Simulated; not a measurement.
Starting geometry of a relaxation of a model of amorphous Zr$_{20}$O$_{43}$Y$_{2}$, as a machine-learned potential (CHGNet) left it. It is a model cell: composition and starting density were chosen by hand, and all elements were melted together.

```
Y2Zr20O43
1.0
    9.45688     0.00000     0.00000
    0.00000     9.45688     0.00000
    0.00000     0.00000     9.45688
Zr O Y
20 43 2
Direct
  0.50612   0.83510   0.95181
  0.61429   0.32629   0.43683
  0.99477   0.21536   0.51241
  0.09383   0.86267   0.33881
  0.90513   0.01418   0.93202
  0.59492   0.61991   0.62784
  0.30995   0.12609   0.37544
  0.85244   0.34277   0.13456
  0.74373   0.96242   0.62575
  0.11871   0.37868   0.88407
  0.76593   0.32399   0.74949
  0.77713   0.67006   0.30952
  0.82266   0.68658   0.92080
  0.71138   0.00905   0.26056
  0.26836   0.08710   0.04298
  0.14086   0.46061   0.29624
  0.18838   0.71480   0.98955
  0.41806   0.70225   0.30160
  0.29363   0.87844   0.61265
  0.47321   0.16228   0.77015
  0.88554   0.85891   0.27920
  0.61167   0.56017   0.39799
  0.89546   0.33155   0.92268
  0.76707   0.74637   0.53796
  0.81196   0.12255   0.10226
  0.55292   0.93306   0.72718
  0.27914   0.52496   0.94539
  0.07632   0.41415   0.10118
  0.80660   0.35931   0.52603
  0.00222   0.83520   0.00747
  0.47465   0.05563   0.95902
  0.52786   0.41642   0.62184
  0.96879   0.58061   0.37920
  0.15272   0.04447   0.22940
  0.32480   0.89656   0.38108
  0.30733   0.26160   0.87847
  0.11036   0.03030   0.49916
  0.04225   0.36946   0.67544
  0.29564   0.81294   0.82108
  0.65267   0.35200   0.21554
  0.19464   0.30027   0.44197
  0.48761   0.65623   0.09990
  0.59952   0.31439   0.88673
  0.60158   0.67502   0.84101
  0.42070   0.71292   0.54930
  0.71584   0.87263   0.01778
  0.03192   0.60574   0.85737
  0.81263   0.57601   0.11133
  0.12088   0.76606   0.54361
  0.35046   0.09540   0.60113
  0.33980   0.23663   0.17662
  0.87991   0.11883   0.72330
  0.54006   0.12695   0.35501
  0.63688   0.17436   0.62669
  0.86247   0.85531   0.77398
  0.96404   0.29213   0.31022
  0.08520   0.12705   0.93793
  0.35624   0.49174   0.29535
  0.18390   0.68880   0.22542
  0.60861   0.82468   0.29615
  0.32385   0.87383   0.08082
  0.78943   0.54208   0.74288
  0.81613   0.06708   0.44094
  0.45921   0.41646   0.06482
  0.97579   0.59978   0.61589
```

Calculation: PBE, scalar-relativistic without spin-orbit coupling (plane waves to 420 eV, PAW). Sampling: the zone centre alone; Fermi-Dirac width 0.02 eV; no spin polarisation. The cell may change its volume and shape.

Neighbours within Zr-Zr 3.41 Å, Zr-O 2.76 Å, Zr-Y 3.58 Å, O-O 1.58 Å, O-Y 2.82 Å, Y-Y 3.74 Å count as bonded. Two cations that share two anions don't count as bonded, nor two that share one unless they lie closer than Zr-Zr 3.32 Å, Zr-Y 3.48 Å, Y-Y 3.64 Å.

Question: What does the relaxation do?

Answer: The energy falls by 22 meV/atom in 19 steps, and the largest force component goes from 0.58 to 0.019 eV/Å. The calculation finished and met its thresholds. The volume changes by +0.2 %, to 847.5 Å³ (the energy change holds a step of up to some meV/atom where a fresh plane-wave basis is taken at the new cell). Stress components of up to 0.0 GPa stay. Mean coordination at one set of cut-offs (metal atoms count anions alone where O, N, F or Cl are present): Zr 6.45 to 6.50, O 3.30 to 3.33, Y 6.50 to 6.50.

Question: Which 6 atoms move most, and how (Å, apart from the cell's own change and a common shift)?

Answer: 
```tsv
atom	dx	dy	dz
O26	0.02	-0.68	-0.42
O40	0.28	-0.60	0.23
O31	-0.20	-0.10	-0.57
Zr20	-0.27	0.43	-0.17
O45	0.04	-0.27	-0.37
O22	0.32	-0.24	0.06
```
